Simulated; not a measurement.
# C axis length of brucite Ca(OH)2 (model structure) at several levels of theory

No measured value is used here.

### Question
Put these levels in order of the c axis length that they give for brucite Ca(OH)2 (model structure), smallest first: HSE06, HSE06-D3(BJ), LDA, PBE-D3(BJ).

### Answer
LDA (4.617 Å), HSE06-D3(BJ) (4.749 Å), PBE-D3(BJ) (4.774 Å), HSE06 (4.987 Å)

K meshes differ between the levels. The program's density-functional and Hartree–Fock values are scalar-relativistic unless marked +SOC, with PAW data made under PBE.

A model structure was made by putting elements into a prototype or built by hand; here it ended with the formula and space group of a phase in our tables.
